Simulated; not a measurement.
Starting geometry of a relaxation of a model of amorphous Al28O45Ga2, as a machine-learned potential (CHGNet) left it. It is a model cell: composition and starting density were chosen by hand, and all elements were melted together.

```yaml
crystal:
  lattice:
    - [9.37639, 0.00000, 0.00000]
    - [0.00000, 9.37639, 0.00000]
    - [0.00000, 0.00000, 9.37639]
  atoms:
    - { symbol: Al, position: [0.59184, 0.17139, 0.98443] }
    - { symbol: Al, position: [0.87268, 0.28746, 0.10438] }
    - { symbol: Al, position: [0.62307, 0.47024, 0.95153] }
    - { symbol: Al, position: [0.85137, 0.95634, 0.09333] }
    - { symbol: Al, position: [0.15456, 0.13312, 0.02600] }
    - { symbol: Al, position: [0.20648, 0.77370, 0.70353] }
    - { symbol: Al, position: [0.11722, 0.80094, 0.97130] }
    - { symbol: Al, position: [0.48419, 0.57540, 0.23262] }
    - { symbol: Al, position: [0.01329, 0.31878, 0.53745] }
    - { symbol: Al, position: [0.26797, 0.50378, 0.54276] }
    - { symbol: Al, position: [0.49081, 0.36080, 0.62218] }
    - { symbol: Al, position: [0.34801, 0.06477, 0.72555] }
    - { symbol: Al, position: [0.30747, 0.97401, 0.20339] }
    - { symbol: Al, position: [0.53569, 0.11429, 0.45604] }
    - { symbol: Al, position: [0.81884, 0.61433, 0.16881] }
    - { symbol: Al, position: [0.31367, 0.35228, 0.88054] }
    - { symbol: Al, position: [0.46884, 0.76934, 0.95970] }
    - { symbol: Al, position: [0.77349, 0.41710, 0.66448] }
    - { symbol: Al, position: [0.92999, 0.62702, 0.51884] }
    - { symbol: Al, position: [0.85783, 0.07508, 0.37315] }
    - { symbol: Al, position: [0.04858, 0.80086, 0.31434] }
    - { symbol: Al, position: [0.03695, 0.50462, 0.78761] }
    - { symbol: Al, position: [0.32972, 0.30868, 0.31530] }
    - { symbol: Al, position: [0.59725, 0.89784, 0.24075] }
    - { symbol: Al, position: [0.62288, 0.93643, 0.72687] }
    - { symbol: Al, position: [0.38645, 0.82674, 0.44960] }
    - { symbol: Al, position: [0.98326, 0.96523, 0.62846] }
    - { symbol: Al, position: [0.81126, 0.73797, 0.84318] }
    - { symbol: O, position: [0.53312, 0.07334, 0.82869] }
    - { symbol: O, position: [0.01281, 0.80642, 0.52599] }
    - { symbol: O, position: [0.69032, 0.00048, 0.40860] }
    - { symbol: O, position: [0.82938, 0.23485, 0.28132] }
    - { symbol: O, position: [0.91896, 0.66013, 0.33284] }
    - { symbol: O, position: [0.74396, 0.79770, 0.16447] }
    - { symbol: O, position: [0.50733, 0.73240, 0.33470] }
    - { symbol: O, position: [0.46875, 0.92334, 0.61119] }
    - { symbol: O, position: [0.68214, 0.04980, 0.10114] }
    - { symbol: O, position: [0.96819, 0.14378, 0.03431] }
    - { symbol: O, position: [0.08503, 0.52723, 0.59714] }
    - { symbol: O, position: [0.78594, 0.58853, 0.96990] }
    - { symbol: O, position: [0.30351, 0.77916, 0.86957] }
    - { symbol: O, position: [0.10027, 0.70292, 0.13285] }
    - { symbol: O, position: [0.65966, 0.27771, 0.55413] }
    - { symbol: O, position: [0.81118, 0.92505, 0.70374] }
    - { symbol: O, position: [0.49737, 0.59864, 0.03634] }
    - { symbol: O, position: [0.18191, 0.33866, 0.44442] }
    - { symbol: O, position: [0.94268, 0.34351, 0.72994] }
    - { symbol: O, position: [0.25088, 0.17317, 0.86391] }
    - { symbol: O, position: [0.95389, 0.95988, 0.26038] }
    - { symbol: O, position: [0.72760, 0.30835, 0.98936] }
    - { symbol: O, position: [0.06616, 0.69266, 0.81356] }
    - { symbol: O, position: [0.83306, 0.61258, 0.68847] }
    - { symbol: O, position: [0.30210, 0.69505, 0.56353] }
    - { symbol: O, position: [0.40757, 0.18565, 0.58909] }
    - { symbol: O, position: [0.96560, 0.12621, 0.52325] }
    - { symbol: O, position: [0.61073, 0.44308, 0.75704] }
    - { symbol: O, position: [0.66607, 0.50551, 0.23666] }
    - { symbol: O, position: [0.43557, 0.45942, 0.46111] }
    - { symbol: O, position: [0.22635, 0.85790, 0.33698] }
    - { symbol: O, position: [0.15494, 0.44392, 0.93425] }
    - { symbol: O, position: [0.18482, 0.95404, 0.05506] }
    - { symbol: O, position: [0.25745, 0.17233, 0.18842] }
    - { symbol: O, position: [0.17288, 0.96396, 0.68963] }
    - { symbol: O, position: [0.31082, 0.47686, 0.21684] }
    - { symbol: O, position: [0.45360, 0.89069, 0.10186] }
    - { symbol: O, position: [0.44006, 0.99220, 0.34501] }
    - { symbol: O, position: [0.51645, 0.24981, 0.31564] }
    - { symbol: O, position: [0.95145, 0.45141, 0.15052] }
    - { symbol: O, position: [0.47023, 0.32369, 0.97907] }
    - { symbol: O, position: [0.33162, 0.42965, 0.71210] }
    - { symbol: O, position: [0.92572, 0.85938, 0.95106] }
    - { symbol: O, position: [0.62004, 0.78955, 0.84482] }
    - { symbol: O, position: [0.85865, 0.43572, 0.48510] }
    - { symbol: Ga, position: [0.13708, 0.51078, 0.12575] }
    - { symbol: Ga, position: [0.69210, 0.35580, 0.36315] }
```

All values below come from PBE, scalar-relativistic without spin-orbit coupling (plane waves to 420 eV, PAW). Sampling: the zone centre alone; Fermi-Dirac width 0.02 eV; no spin polarisation. The cell is held.

Cut-offs for bonds: Al-Al 2.66 Å, Al-O 2.36 Å, Al-Ga 2.67 Å, O-O 1.58 Å, O-Ga 2.26 Å, Ga-Ga 2.68 Å. Two cations that share two anions don't count as bonded, nor two that share one unless they lie closer than Al-Al 2.59 Å, Al-Ga 2.60 Å, Ga-Ga 2.61 Å.

Task: What does the relaxation do?

Result: The energy falls by 2 meV/atom in 8 steps, and the largest force component goes from 0.40 to 0.019 eV/Å. The calculation finished and met its thresholds. Stress components of up to 3.2 GPa stay. Mean coordination at one set of cut-offs (metal atoms count anions alone where O, N, F or Cl are present): Al 4.68 to 4.71, O 3.11 to 3.13, Ga 4.50 to 4.50.

Task: Which 6 atoms move most, and how (Å, apart from the cell's own change and a common shift)?

Result: 
```
atom     dx     dy     dz
----  -----  -----  -----
Al6    0.15  -0.01   0.07
Al8    0.00  -0.03   0.12
O51    0.12  -0.01  -0.02
O52    0.09  -0.04   0.06
O30   -0.09   0.03  -0.05
O41    0.08   0.02   0.06
```
